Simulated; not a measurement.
Effect of pressure 30 GPa on Mg2Si

Start from Mg2Si (space group Fm-3m, No. 225; a = 6.338 Å).

The change: a hydrostatic pressure of 30 GPa.

The values are results of r2SCAN (PAW; 500 eV plane waves; no spin-orbit coupling), not measurements. Settings: 9×9×9 k-points, 0.05 eV Fermi–Dirac smearing.

```
quantity                   base     changed        shift
-------------------  ----------  ----------  -----------
volume per atom        21.22 Å³    15.84 Å³     -5.38 Å³
density              2.00 g/cm³  2.68 g/cm³  +0.68 g/cm³
lattice parameter a     6.338 Å     5.750 Å     -0.588 Å
band gap                0.45 eV        zero            –
```

Load acts through the strain it causes; cell and atoms are relaxed under it. No phonon test of stability was made. Competing high-pressure phases were not computed. All final runs are without spin polarisation. Gaps under 0.05 eV, about the width of the smearing, are given as zero. A zero or small gap of Mg2Si under pressure 30 GPa can be the functional's error rather than a property of the material.
